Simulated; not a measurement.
Results of r²SCAN-D4 (PAW) for CsCl-type FeAl.

Numerical settings: plane-wave cutoff 560 eV, 18×18×18 k mesh, Fermi–Dirac smearing 0.05 eV, no spin polarisation, scalar-relativistic PAW data made under PBE.

Results at a series of volumes:

```
V (Å³/atom)  E − E_lowest (meV/atom)  P (GPa)
-----------  -----------------------  -------
10.708                         28.42    14.09
10.936                         12.15     8.89
11.164                          2.91     4.19
11.392                          0.00    -0.03
11.620                          2.81    -3.85
11.848                         10.77    -7.29
12.075                         23.37   -10.39
```

### Question
Fit the third-order Birch–Murnaghan equation and give B0 and B′.

### Answer
V0 = 11.390 Å³/atom, B0 = 201 GPa, B′ = 4.2 (fit to the energies at full precision).

Measured, for comparison: bulk modulus 152 GPa (room temperature, no zero-point or thermal correction; as tabulated in Yamada et al. (2019), arXiv:1910.09660); equilibrium volume per atom 12.32 Å³/atom (room temperature, no zero-point or thermal correction; as tabulated in Liu et al. (2023), doi:10.1107/s2414314623010659). Computed (rounded) less measured: bulk modulus +32 %, equilibrium volume per atom -7.5 %.

Static lattice: no zero-point or thermal effects. The run was held non-magnetic, while semilocal functionals usually give CsCl-type FeAl a ferromagnetic ground state. The differences from measurement therefore belong to the non-magnetic state and don't show how well r²SCAN-D4's own ground state would do.

The result took very roughly 3 core-minutes.

The program is a quantum-chemistry and plane-wave code.
